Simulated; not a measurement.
**PtSe2: biaxial strain +1.00 %, plane normal [001], relaxed out of plane**

Consider PtSe$_{2}$ in the CdI2 type structure (space group P-3m1, No. 164; a = 3.772 Å, c = 4.821 Å; layered; relaxed with 0.1 eV smearing). Axes: x lies along a and z along c of the hexagonal cell.

Now apply this change: tensile biaxial strain of 1.00 % in the plane normal to [001], as in epitaxy on a mismatched substrate; the out-of-plane cell vector and the atoms relax.

Computed with an electronic-structure code, PBE-D3(BJ), PAW, cutoff 420 eV, without spin-orbit coupling. k-mesh 18×18×12 (Γ-centred); smearing 0.1 eV (Fermi–Dirac).

```json
[
 {"quantity": "volume per atom", "base": "19.80 Å³", "changed": "19.93 Å³", "shift": "+0.13 Å³"},
 {"quantity": "space group", "base": "P-3m1 (No. 164)", "changed": "P-3m1 (No. 164)", "shift": "–"},
 {"quantity": "shortest interatomic distance", "base": "2.526 Å", "changed": "2.535 Å", "shift": "+0.0085 Å"},
 {"quantity": "pressure (mean of the normal stresses, compression positive)", "base": "0.0 GPa", "changed": "-1.3 GPa", "shift": "-1.3 GPa"},
 {"quantity": "band gap", "base": "zero", "changed": "zero", "shift": "–"},
 {"quantity": "out-of-plane strain", "base": "–", "changed": "-1.33 %", "shift": "–"},
 {"quantity": "mean in-plane stress (compression positive)", "base": "–", "changed": "-1.9 GPa", "shift": "–"}
]
```

No phonon test of stability was made. The final runs are not spin-polarised. The zero gap is as expected: bulk PtSe2 in this structure is a semimetal.
